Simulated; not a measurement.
ZnS, response to strain

Consider ZnS in the zinc blende structure (space group F-43m, No. 216; a = 5.443 Å). Axes: x, y, z lie along the cube axes.

Strains are applied to the cell and any free atomic positions relax; under biaxial strain the out-of-plane vector relaxes too.

All numbers come from PBE (PAW; 420 eV plane waves; scalar-relativistic without spin-orbit coupling), earlier PAW set.

Notes on the quantities. energy relative to the base: free energy F; pressure: mean of the normal stresses, compression positive.

```json
[
 {"change": "base", "energy relative to the base": "0 meV/atom", "band gap": "2.01 eV", "shortest interatomic distance": "2.357 Å", "electron mass": "0.17 mₑ (at Γ)", "pressure": "0.01 GPa"},
 {"change": "biaxial strain +1.06 %, plane normal [001], relaxed out of plane", "energy relative to the base": "+1.2 meV/atom", "band gap": "1.92 eV", "shortest interatomic distance": "2.364 Å", "electron mass": "0.17 mₑ (at Γ)", "pressure": "-0.60 GPa"},
 {"change": "biaxial strain −3.61 %, plane normal [111], relaxed out of plane", "energy relative to the base": "+26 meV/atom", "band gap": "2.02 eV", "shortest interatomic distance": "2.313 Å", "electron mass": "0.14 mₑ out of plane, 0.20 mₑ in plane (at Γ)", "pressure": "3.90 GPa"},
 {"change": "biaxial strain +1.15 %, plane normal [111], relaxed out of plane", "energy relative to the base": "+2.4 meV/atom", "band gap": "1.88 eV", "shortest interatomic distance": "2.360 Å", "electron mass": "0.17 mₑ out of plane, 0.16 mₑ in plane (at Γ)", "pressure": "-1.08 GPa"},
 {"change": "isotropic strain +0.73 %", "energy relative to the base": "+2.0 meV/atom", "band gap": "1.92 eV", "shortest interatomic distance": "2.374 Å", "electron mass": "0.16 mₑ (at Γ)", "pressure": "-1.44 GPa"},
 {"change": "isotropic strain +2.41 %", "energy relative to the base": "+21 meV/atom", "band gap": "1.71 eV", "shortest interatomic distance": "2.414 Å", "electron mass": "0.15 mₑ (at Γ)", "pressure": "-4.23 GPa"},
 {"change": "uniaxial strain ε_xx = −5.50 %", "energy relative to the base": "+19 meV/atom", "band gap": "2.13 eV", "shortest interatomic distance": "2.315 Å", "electron mass": "0.18 mₑ (at Γ)", "pressure": "4.37 GPa"},
 {"change": "uniaxial strain ε_xx = −0.35 %", "energy relative to the base": "+0.1 meV/atom", "band gap": "2.02 eV", "shortest interatomic distance": "2.354 Å", "electron mass": "0.17 mₑ (at Γ)", "pressure": "0.25 GPa"},
 {"change": "uniaxial strain ε_zz = −4.35 %", "energy relative to the base": "+12 meV/atom", "band gap": "2.10 eV", "shortest interatomic distance": "2.323 Å", "electron mass": "0.18 mₑ (at Γ)", "pressure": "3.37 GPa"},
 {"change": "tensor shear ε_xy = +0.99 %", "energy relative to the base": "+1.1 meV/atom", "band gap": "1.96 eV", "shortest interatomic distance": "2.352 Å", "electron mass": "–", "pressure": "0.01 GPa"}
]
```

Masses are band curvatures over ±0.01 Å⁻¹ around the edge. Stability against distortions was not tested.
